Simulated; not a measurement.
Functionals compared on H on the unreconstructed (100) surface of rock-salt NbC (top plane C + Nb), one in a 2x2 cell, started at the site 'top C', in the program (plane waves, PAW). The structure was relaxed with PBE; the other rows are single points on it, each with its references at the same level. Cutoff 420 eV.

Slab: 33 atoms, 6.8 Å thick at the start under the adsorbate (thin: gaps and levels are the slab's own); k 5x5x1, smearing 0.1 eV, dipole-corrected; 16 atoms held, the rest relaxed; held to the start's symmetry, so lower structures may exist; no spin, no spin-orbit, no U, no dispersion correction.

| functional | adsorption energy (eV per H, against half an H2 molecule; positive: uphill) | work function of the top face (eV) | change of the work function (eV) | rough cost of the single point |
|---|---|---|---|---|
| PBE | 0.30 | 3.47 | -0.13 | – |
| RPBE | 0.38 | 3.31 | -0.11 | roughly 80 core-seconds |

The program is a first-principles code.
